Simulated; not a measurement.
C2H4 on the (0001) surface of wurtzite GaN (2x2 with 3 H on 4 top atoms; a constructed slab, bottom: 3 H on 4 bottom sites), one in a cell of 36 Å², energies for each. Energies are against C2H4(g), without zero-point or thermal terms; each row is named by its start (#2, #3: further inequivalent places of a kind).

Host crystal: wurtzite GaN, with a band gap (PBE, scalar-relativistic without spin-orbit coupling).

The numbers are results of PBE with D3(BJ) dispersion (plane waves to 420 eV, PAW), not measurements.

Model: 52-atom slab, 13.8 Å thick at the start with caps and adatoms under the adsorbate (thin: gaps and levels are the slab's own), 4x4x1 mesh, Fermi-Dirac 0.01 eV, dipole correction, 23 atoms held, the rest relaxed; each run with such symmetry as its start has; no spin, no spin-orbit, no U.

A negative adsorption energy means that the adsorbate is more stable on the surface than in its reference. Starts that drift may end in the same place. Heights count from the host atoms within 0.3 Å of the top one, here the surface H atoms; distances to the nearest host atom count from one C atom.

```tsv
starting site	E_ads (eV)	height (Å)	nearest host atom (Å)	bonded to	change of the vacuum step (eV)	lateral drift (Å)
top H	-0.12	2.95	H 3.03	none within bonding distance	-0.06	0.0
top H #2	-0.12	2.93	H 3.01	none within bonding distance	-0.06	0.1
hollow H-H-H	-0.15	2.66	H 3.00	none within bonding distance	-0.04	0.1
hollow beside H	-0.71	0.67	Ga 2.53	Ga, by a long, weak dative bond (C=C stretched to 1.35 Å from 1.33 Å in the other rows)	-1.29	1.3
```
